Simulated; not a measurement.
Cubic perovskite TlCdF₃, treated with RPBE (PAW).

Run with plane-wave cutoff 520 eV, 8×8×8 k mesh, Fermi–Dirac smearing 0.01 eV, scalar-relativistic PAW data made under PBE.

Cell (measured lattice):

```yaml
crystal:
  lattice:
    - [4.40000, 0.00000, 0.00000]
    - [0.00000, 4.40000, 0.00000]
    - [0.00000, 0.00000, 4.40000]
  atoms:
    - { symbol: Tl, position: [0.00000, 0.00000, 0.00000] }
    - { symbol: Cd, position: [0.50000, 0.50000, 0.50000] }
    - { symbol: F, position: [0.50000, 0.00000, 0.50000] }
    - { symbol: F, position: [0.00000, 0.50000, 0.50000] }
    - { symbol: F, position: [0.50000, 0.50000, 0.00000] }
```

**Question.** Give the computed band gap, smallest direct gap on the k points sampled and direct gap at Γ.

**Answer.** 
- band gap: 3.95 eV
- smallest direct gap on the k points sampled: 4.41 eV
- direct gap at Γ: 6.66 eV

Note: cell and atoms aren't relaxed at this level (pressure 7.6 GPa).

Spin–orbit coupling is not included; with these elements it can move the gap by several tenths of an eV or more.

Computed values are for the static lattice.

It cost around 21 core-seconds (rough) of CPU time.
